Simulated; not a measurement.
Cell and atoms of molten C$_{64}$: The frame is taken from the liquid, at a set temperature of 4500 K (mean kinetic temperature of the stretch 4436 K), run with the CHGNet potential and a short-range wall. The volume is set by the preparation, not predicted. It is a model cell: composition and starting density were chosen by hand, and all elements were melted together. Levels lie close to the Fermi energy in this frame, and no moments were tried. The stretch lasted under a few ps.

```xyz
64
Lattice="8.1682 0.0000 0.0000 0.0000 8.1682 0.0000 0.0000 0.0000 8.1682" Properties=species:S:1:pos:R:3 pbc="T T T"
C      3.7362     4.1260     0.4818
C      6.8950     0.9963     5.4731
C      5.4916     1.7691     7.9359
C      5.1274     4.9012     3.6247
C      7.7944     4.7137     5.3404
C      6.7595     0.0669     6.5801
C      0.3325     2.8188     1.5283
C      4.8834     7.5070     3.7363
C      1.8754     0.7075     6.9633
C      7.5753     1.0343     4.3383
C      5.0539     4.9733     0.8641
C      4.1870     6.8878     1.2863
C      5.1410     1.5079     5.6293
C      5.7408     5.7526     4.5647
C      0.8487     2.0205     6.8553
C      6.9698     2.7566     2.0137
C      7.8966     5.3184     6.6955
C      3.8249     3.3600     7.2116
C      4.3274     6.1701     0.2064
C      4.1452     2.9093     3.7043
C      6.4383     1.3564     3.4323
C      1.6034     3.6640     1.4344
C      6.1013     6.9944     4.6164
C      0.3844     5.2183     2.9555
C      2.2062     3.2698     5.1164
C      4.4965     5.3674     5.9674
C      0.9828     5.1519     1.7370
C      0.4769     5.3032     4.4511
C      0.1102     1.9383     5.4718
C      1.5957     6.0704     4.3611
C      1.6088     1.9495     5.2423
C      2.9267     7.6736     1.5584
C      3.8769     1.4638     1.9157
C      5.6135     5.5277     2.2383
C      1.1667     7.3005     6.6094
C      0.5183     0.0586     4.0715
C      4.0432     2.6987     2.5179
C      4.5190     1.4131     4.3394
C      2.9139     3.3184     1.2326
C      1.1295     7.4180     5.0684
C      6.6680     5.1423     7.1283
C      6.9562     3.1224     3.3750
C      0.7554     6.1589     7.2762
C      3.5735     7.5447     3.9768
C      3.7877     4.9726     3.6539
C      6.5473     0.6448     7.7992
C      0.0675     7.0658     1.4550
C      3.3828     0.7148     0.7932
C      6.4568     2.9420     0.9022
C      3.6344     4.0268     5.7126
C      5.0969     6.8939     2.2391
C      2.9876     6.1801     4.1492
C      4.4204     2.0958     6.8528
C      0.8831     1.4882     1.9572
C      6.1675     4.4638     0.1714
C      0.8081     1.0389     7.9814
C      3.2627     3.7057     4.2255
C      7.5861     3.3784     4.6784
C      0.2667     0.4664     0.9032
C      3.1374     0.8666     7.6678
C      2.7189     8.1532     3.1198
C      4.0852     5.8786     7.1683
C      0.3091     6.0246     0.6954
C      1.5718     0.6633     3.2200
```

Level of theory: PBE-D3(BJ), scalar-relativistic without spin-orbit coupling (plane waves to 420 eV, PAW). Sampling: one k-point at (1/4, 1/4, 1/4); Fermi-Dirac width 0.1 eV; no spin polarisation. One k-point is coarse where levels lie close to the Fermi energy, as here: forces can move by some tenths of an eV/Å on a denser mesh.

Q: What static pressure (without the ions' kinetic part) does the frame have on this sampling and cutoff?

A: 0.30 GPa

Q: Give the forces on the atoms.

A: 
```
atom     Fx     Fy      Fz
----  -----  -----  ------
C1     1.74  -3.31   -2.55
C2    -3.87  -0.94    7.45
C3     5.94  -1.50    2.77
C4     6.41   1.28   -3.29
C5     1.02  -0.89   -0.79
C6    -0.69   1.76    0.19
C7     5.26  -1.77    2.61
C8     7.16  -0.36   -2.63
C9    -0.26  -3.31    2.64
C10   -0.17  -3.65   -4.80
C11   -1.04  -1.18    0.46
C12   -5.98   6.32    2.01
C13   -0.91   0.97   -1.99
C14   -1.33  -2.54    2.45
C15   -0.57  -2.56    1.53
C16    6.00   0.12    8.93
C17    0.24  -2.34   -3.49
C18   -0.03   1.98   -3.46
C19    2.24  -2.18    0.34
C20    4.46  -7.65    6.84
C21    1.22   3.23   -1.75
C22   -5.82   1.46    0.85
C23   -2.39   2.56   -1.40
C24    0.03   0.91    2.63
C25    0.59   0.34   -0.66
C26   -3.09  -1.07    3.35
C27   -1.20  -2.01   -2.40
C28    0.74  -1.44   -7.41
C29   -1.59   5.17   -0.23
C30    2.36   4.78    3.02
C31    1.15   3.75    0.93
C32    1.51   0.89    1.07
C33    0.10   0.19   -1.74
C34   -2.51  -0.90    0.49
C35    0.41   1.70   -3.42
C36    1.20   1.42    0.65
C37   -2.95  -4.82  -14.20
C38    4.66   2.95    1.98
C39    1.29   1.78    2.26
C40   -1.04  -2.21    0.57
C41   -1.91  -3.49    7.44
C42   -0.33  -1.11    4.48
C43   -1.55   0.60    2.51
C44   -3.58  -4.26    2.77
C45   -7.73   2.02    1.96
C46   -3.80   1.63   -0.59
C47   -0.47   5.83   -0.17
C48   -0.28   0.35    3.09
C49   -6.70   1.84  -12.91
C50   -0.75   1.43    5.42
C51    3.43  -0.61    5.18
C52    0.62  -2.29   -1.42
C53    3.11  -3.00    3.41
C54   -2.14  -3.09   -1.94
C55    2.99  -0.40   -2.67
C56    1.08   2.63   -5.53
C57   -2.04   3.58    4.35
C58   -1.03  -0.65    0.36
C59   -0.63  -2.10    5.10
C60    0.44   1.52   -4.19
C61    1.58   1.19   -6.48
C62    0.97   0.51   -7.85
C63    4.55  -1.24   -1.59
C64   -6.10   2.16   -0.54
```
(forces in eV/Å)
